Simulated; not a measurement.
Start of a relaxation of wurtzite AlN, (10-10) cell, strained to SiC +3.0% (held in plane at the lattice of SiC strained by +3 %):

```xyz
8
Lattice="3.1847 0.0000 0.0000 0.0000 5.2265 0.0000 0.0000 0.0000 5.3163" Properties=species:S:1:pos:R:3 pbc="T T T"
Al     0.0000     0.0000     0.0000
N      0.0000     1.9651     0.0000
Al     1.5923     2.6132     0.8860
N      1.5923     4.5784     0.8860
Al     1.5923     0.0000     2.6581
N      1.5923     1.9651     2.6581
Al     0.0000     2.6132     3.5442
N      0.0000     4.5784     3.5442
```

Calculation: PBE (plane waves to 420 eV, PAW). No spin–orbit coupling. Its k-point mesh 10×6×6, Fermi–Dirac width 0.01 eV.

Held fixed: cell quantities a, b, angles; free forces relaxed under 0.01 eV/Å.

### Question
What does it relax into, and how much energy is released?

### Answer
The energy falls by 0.017 eV, and the end has space group Cmc2_1, which the start had and the run cannot lower.

```xyz
8
Lattice="3.1847 0.0000 0.0000 0.0000 5.2265 0.0000 0.0000 0.0000 5.3423" Properties=species:S:1:pos:R:3 pbc="T T T"
Al     0.0000     0.0002     0.0040
N      0.0000     1.9650     0.0159
Al     1.5923     2.6134     0.8863
N      1.5923     4.5782     0.8745
Al     1.5923     0.0002     2.6752
N      1.5923     1.9650     2.6871
Al     0.0000     2.6134     3.5575
N      0.0000     4.5782     3.5456
```
